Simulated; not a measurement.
Consider Ti in the hcp (Mg type) structure (space group P6_3/mmc, No. 194; relaxed with 0.1 eV smearing).

```
Ti
1.0
    2.93978     0.00000     0.00000
   -1.46989     2.54592     0.00000
    0.00000     0.00000     4.65400
Ti
2
Direct
  0.66667   0.33333   0.75000
  0.33333   0.66667   0.25000
```

Cartesian axes are those of the cell as printed.

Method: PBE (PAW; 420 eV plane waves; no spin-orbit coupling).

It is then changed as follows: the cell is compressed by 1.50 % along x with no lateral relaxation, atoms relaxed at fixed cell.

**Question.** Predict the stress tensor and what it implies for the stiffness.

**Answer.** Stress of the strained cell less that of the base (GPa, compression positive):
```
    2.6     0.0     0.0
    0.0     1.4     0.0
    0.0     0.0     1.1
```

Then −Δσ_ii/ε with ε = -0.0150 gives secant stiffness values (nonlinear terms included at this strain): C11 ≈ 171 GPa, C12 ≈ 95 GPa and C13 ≈ 76 GPa.

No phonon test of stability was made. The final runs are not spin-polarised.
